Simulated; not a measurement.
Rutile CoF₂ was calculated with r²SCAN-D4 (plane waves, PAW).

Numerical settings: plane-wave cutoff 560 eV, 8×8×10 k mesh (along the axes of the cell as run), Fermi–Dirac smearing 0.01 eV, spin-polarised with parallel moments, scalar-relativistic PAW data made under PBE.

A third-order Birch–Murnaghan fit to the energies gives V0 = 11.485 Å³/atom, B0 = 118 GPa, B′ = 4.6.

| V (Å³/atom) | P (GPa) |
|---|---|
| 11.027 | ___ |
| 11.257 | 2.49 |
| 11.486 | -0.01 |
| 11.716 | ___ |
| 11.946 | ___ |

Question: Estimate the withheld pressures from this fit; the answers are the runs' own values.

Answer: 
- 11.027, P (GPa): 5.28
- 11.716, P (GPa): -2.24
- 11.946, P (GPa): -4.23

The formula P = (3/2) B0 (x^(7/3) − x^(5/3)) [1 + (3/4)(B′ − 4)(x^(2/3) − 1)] with x = V0/V meets the computed pressures within 0.02 GPa when these rounded values are put in.

Shape and atoms are relaxed at each volume.

Note: the magnetic order was assumed, not searched for or taken from measurement; without U or exact exchange, gaps and moments of open d shells tend to come out too small; the bulk modulus comes from volumes at which shape and atoms were relaxed.

Computed values are for the static lattice.

Cost on a shared machine: roughly 40 core-minutes.

The program is a quantum-chemistry and plane-wave code.
